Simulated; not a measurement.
## Response to strain in ZnO

The parent structure is ZnO in the wurtzite structure (space group P6_3mc, No. 186).

```xyz
4
Lattice="3.2352 0.0000 0.0000 -1.6176 2.8018 0.0000 0.0000 0.0000 5.2114" Properties=species:S:1:pos:R:3 pbc="T T T"
Zn     1.6176     0.9339     0.0126
Zn     0.0000     1.8678     2.6183
O      1.6176     0.9339     3.2456
O      0.0000     1.8678     0.6399
```

Cartesian axes are those of the cell as printed.

Strains are applied to the cell and any free atomic positions relax; under biaxial strain the out-of-plane vector relaxes too; under stress the whole cell relaxes.

Levels (PAW): r2SCAN (500 eV, no spin-orbit coupling); HSE06 (420 eV, without spin-orbit coupling).

Band gaps by level, all at the geometries relaxed with r2SCAN:

```csv
case,r2SCAN,HSE06
base,1.24 eV,2.53 eV
"biaxial strain +4.48 %, plane normal [001], relaxed out of plane",1.26 eV,2.52 eV
isotropic strain −2.94 %,1.37 eV,2.72 eV
uniaxial strain ε_zz = +1.05 %,1.21 eV,2.49 eV
uniaxial strain ε_zz = +1.38 %,1.20 eV,2.48 eV
"uniaxial stress, 3 GPa tension along x",1.21 eV,2.49 eV
```

Single points use the geometry relaxed with r2SCAN. Stability under load was not tested beyond the relaxation.
